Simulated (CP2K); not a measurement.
**Worked example: self-consistent single point of CaPdF6 (R-3, 8 atoms in the cell) in CP2K**

Method of the run: PBEsol, GPW, DZVP-MOLOPT-SR-GTH basis, GTH-PBE potentials (GTH_POTENTIALS) (CP2K 2026.2).

Input:

```
&GLOBAL
  PROJECT calc
  RUN_TYPE ENERGY_FORCE
  PRINT_LEVEL MEDIUM
&END GLOBAL
&FORCE_EVAL
  METHOD Quickstep
  STRESS_TENSOR ANALYTICAL
  &DFT
    BASIS_SET_FILE_NAME BASIS_MOLOPT
    POTENTIAL_FILE_NAME GTH_POTENTIALS
    &QS
      METHOD GPW
      EPS_DEFAULT 1E-10
    &END QS
    &MGRID
      CUTOFF 550
      REL_CUTOFF 40
      NGRIDS 5
    &END MGRID
    &SCF
      SCF_GUESS ATOMIC
      EPS_SCF 1E-7
      MAX_SCF 100
      ADDED_MOS 12
      &DIAGONALIZATION
        ALGORITHM STANDARD
      &END DIAGONALIZATION
      &MIXING
        METHOD BROYDEN_MIXING
        ALPHA 0.4
        NBUFFER 8
        BETA 1.5
      &END MIXING
      &SMEAR ON
        METHOD FERMI_DIRAC
        ELECTRONIC_TEMPERATURE [K] 580.23
      &END SMEAR
    &END SCF
    &KPOINTS
      SCHEME MONKHORST-PACK 4 4 4
      GAMMA_CENTERED T
    &END KPOINTS
    &XC
      &XC_FUNCTIONAL
        &PBE
          PARAMETRIZATION PBESOL
        &END PBE
      &END XC_FUNCTIONAL
    &END XC
    &PRINT
      &MO
        EIGENVALUES T
        OCCUPATION_NUMBERS T
        NDIGITS 8
        FILENAME mo
        &EACH
          QS_SCF 0
        &END EACH
        ADD_LAST NUMERIC
      &END MO
      &MULLIKEN ON
      &END MULLIKEN
    &END PRINT
  &END DFT
  &SUBSYS
    &CELL
      ABC 5.72185600 5.72185579 5.72185567
      ALPHA_BETA_GAMMA 53.39029081 53.39029145 53.39027991
      PERIODIC XYZ
    &END CELL
    &COORD
      Ca       6.27321950     3.15443400     2.13024600
      Pd       0.00000000     0.00000000     0.00000000
      F        5.08524890     1.63440882     3.33059702
      F        7.46119010     4.67445918     0.92989498
      F        6.00272391     1.87545562     0.27184921
      F        6.54371509     4.43341238     3.98864279
      F        4.34461138     4.25027663     1.63811657
      F        8.20182762     2.05859137     2.62237543
    &END COORD
    &KIND Ca
      BASIS_SET DZVP-MOLOPT-SR-GTH
      POTENTIAL GTH-PBE-q10
    &END KIND
    &KIND Pd
      BASIS_SET DZVP-MOLOPT-SR-GTH
      POTENTIAL GTH-PBE-q18
    &END KIND
    &KIND F
      BASIS_SET DZVP-MOLOPT-SR-GTH
      POTENTIAL GTH-PBE-q7
    &END KIND
  &END SUBSYS
  &PRINT
    &FORCES ON
    &END FORCES
    &STRESS_TENSOR ON
    &END STRESS_TENSOR
  &END PRINT
&END FORCE_EVAL
```

The program printed (abridged):

```
 GLOBAL| Method name                                                        CP2K
 GLOBAL| Project name                                                       calc
 GLOBAL| Run type                                                   ENERGY_FORCE

 CELL| Volume [angstrom^3]:                                           111.968453
 CELL| Vector a [angstrom]:       5.722     0.000     0.000   |a| =     5.721856
 CELL| Vector b [angstrom]:       3.412     4.593     0.000   |b| =     5.721856
 CELL| Vector c [angstrom]:       3.412     1.716     4.260   |c| =     5.721856
 CELL| Angle (b,c), alpha [degree]:                                    53.390291
 CELL| Angle (a,c), beta  [degree]:                                    53.390291
 CELL| Angle (a,b), gamma [degree]:                                    53.390280
 CELL| Numerically orthorhombic:                                              NO
 CELL| Periodicity                                                           XYZ

 DFT| Spin restricted Kohn-Sham (RKS) calculation                            RKS
 DFT| Multiplicity                                                             1
 DFT| Number of spin states                                                    1
 DFT| Charge                                                                   0
 DFT| XC density smoothing                                                  NONE
 DFT| XC derivatives                                                          PW

 QS| Method:                                                                 GPW
 QS| Density plane wave grid type                        NON-SPHERICAL FULLSPACE
 QS| Number of grid levels:                                                    5
 QS| Density cutoff [a.u.]:                                                275.0
 QS| Multi grid cutoff [a.u.]: 1) grid level                               275.0
   [... lines left out ...]
 BRILLOUIN| Wavefunction type                                            COMPLEX
 BRILLOUIN| List of Kpoints [2 Pi/Bohr]                                       36
 BRILLOUIN| Number           Weight            X              Y              Z
 BRILLOUIN|     1           0.03125       -0.25000       -0.25000       -0.25000
 BRILLOUIN|     2           0.03125       -0.25000       -0.25000        0.00000
 BRILLOUIN|     3           0.03125       -0.25000       -0.25000        0.25000
   [... 33 lines left out ...]
 *******************************************************************************

 Extrapolation method: initial_guess

 Re-scaling the density matrix to get the right number of electrons
                  # Electrons              Trace(P)               Scaling factor
                           70                70.000                        1.000

 Number of electrons:                                                         70
 Number of occupied orbitals:                                                 35
 Number of molecular orbitals:                                                47

 Number of orbital functions:                                                117
 Number of independent orbital functions:                                    117
 SCF WAVEFUNCTION OPTIMIZATION

  Step     Update method      Time    Convergence         Total energy    Change
     1 NoMix/Diag. 0.40E+00      -     1.95156622      -309.1314465802 -3.09E+02
     2 Broy./Diag. 0.40E+00      -     0.25531084      -307.1564690838  1.97E+00
     3 Broy./Diag. 0.40E+00      -     0.29673770      -310.2595335189 -3.10E+00
     4 Broy./Diag. 0.40E+00      -     0.06100883      -309.9190249353  3.41E-01
     5 Broy./Diag. 0.40E+00      -     0.13843931      -308.4735232333  1.45E+00
     6 Broy./Diag. 0.40E+00      -     0.05916290      -308.9343614466 -4.61E-01
     7 Broy./Diag. 0.40E+00      -     0.00933821      -309.0245568926 -9.02E-02
   [... 12 lines left out ...]
    20 Broy./Diag. 0.40E+00      -     0.00000058      -308.9380948430  1.03E-05
    21 Broy./Diag. 0.40E+00      -     0.00000016      -308.9380953039 -4.61E-07
    22 Broy./Diag. 0.40E+00      -     0.00000010      -308.9380988317 -3.53E-06
    23 Broy./Diag. 0.40E+00      -     0.00000019      -308.9380990868 -2.55E-07
    24 Broy./Diag. 0.40E+00      -     0.00000003      -308.9381005232 -1.44E-06
  *** SCF run converged in    24 steps ***

  Electronic density on regular grids:        -69.9999999869        0.0000000131
  Core density on regular grids:               69.9999999983       -0.0000000017
  Total charge density on r-space grids:        0.0000000114
  Total charge density g-space grids:           0.0000000114

  Overlap energy of the core charge distribution:               0.00000000000110
  Self energy of the core charge distribution:               -681.13028333402860
  Core Hamiltonian energy:                                    177.73112364085705
  Hartree energy:                                             239.43608505279738
  Exchange-correlation energy:                                -44.97502588279476
  Electronic entropic energy:                                  -0.00000000003444
  Fermi energy:                                                 0.09188949515482

  Total energy:                                              -308.93810052320225
  Total energy (extrapolated to T->0):                       -308.93810052318503

                     Mulliken Population Analysis

 #  Atom  Element  Kind  Atomic population                           Net charge
       1     Ca       1          8.604630                              1.395370
       2     Pd       2         17.328495                              0.671505
       3     F        3          7.344479                             -0.344479
       4     F        3          7.344479                             -0.344479
       5     F        3          7.344479                             -0.344479
       6     F        3          7.344479                             -0.344479
       7     F        3          7.344479                             -0.344479
       8     F        3          7.344479                             -0.344479
 # Total charge                             70.000000                  0.000000

 ENERGY| Total FORCE_EVAL ( QS ) energy [hartree]           -308.938100791957027

 FORCES| Atomic forces [hartree/bohr]
 FORCES|   Atom     x               y               z               |f|
 FORCES|      1 -7.15699406E-09 -6.88436884E-10 -4.29335050E-09   8.37432791E-09
 FORCES|      2 -9.79097414E-09  6.72487741E-10 -4.94786632E-09   1.09907595E-08
 FORCES|      3  1.85068729E-03 -1.33633691E-03 -3.53487565E-04   2.30993360E-03
 FORCES|      4 -1.85068332E-03  1.33634313E-03  3.53493434E-04   2.30993491E-03
 FORCES|      5  4.39774998E-04  1.97900395E-03 -1.10749253E-03   2.31006459E-03
 FORCES|      6 -4.39766239E-04 -1.97900897E-03  1.10749756E-03   2.31006962E-03
 FORCES|      7  3.10664572E-05  5.24790863E-04  2.24933861E-03   2.30995557E-03
 FORCES|      8 -3.10615836E-05 -5.24791473E-04 -2.24934028E-03   2.30995728E-03
 FORCES| Sum     6.55473863E-10  5.77178564E-10 -2.65675255E-11
 FORCES| Total atomic force                                       8.73777382E-10

 STRESS| Analytical stress tensor [bar]
 STRESS|                        x                   y                   z
 STRESS|      x        1.35680207373E+04  -1.37897977042E+02  -9.29920832742E+01
 STRESS|      y       -1.37897977042E+02   1.37731489120E+04  -4.67622875634E+01
 STRESS|      z       -9.29920832742E+01  -4.67622875634E+01   1.38109138026E+04
 STRESS| 1/3 Trace                                             1.37173611506E+04
```

The run converged in 24 iterations.

The starting cell comes from a database of computed structures (which also holds hypothetical and non-ambient phases and stackings), without a prior relaxation at this level. Values carry the incompleteness of an atom-centred basis. The potentials were made for another functional than the one used.

Cost on one core of a shared machine: roughly 40 s.
